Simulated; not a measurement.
Band offsets of HgSe less MgTe at a (111) junction, both in the zinc blende type (MgTe held in this type, which need not be the stable form) on the lattice of MgTe, plain interfaces, from a 4/5 superlattice relaxed at PBE. Every level ran on that geometry; hybrids on coarser meshes.

Values marked by level come from PBE (plane waves to 420 eV, PAW); HSE06 (plane waves to 420 eV, PAW); HSE06 with spin-orbit coupling (plane waves to 420 eV, PAW). Geometries and values that name no level are of the first. Values not marked SOC have no spin–orbit coupling. Its k-point mesh 9×9×1, Fermi–Dirac width 0.01 eV. HSE06 ran on meshes of its own (6×6×2, 6×6×1); its edges and gaps are taken over the mesh and over extra points off it, mostly where PBE has its edges.

| level | valence offset (eV) | conduction offset (eV) | alignment |
|---|---|---|---|
| HSE06 | +0.49 | -2.55 | – |
| HSE06+SOC | +0.40 | -2.40 | – |

Problem. Why is there no PBE row?

Solution. PBE closes the gap, or all but closes it, in a layer or in the superlattice, so band counts don't tell its edges and its line-up can't be trusted. A closed gap is not in itself a failure of PBE here: unstrained HgSe is a semimetal with inverted bands, and in this junction it is stretched in the plane to fit MgTe.
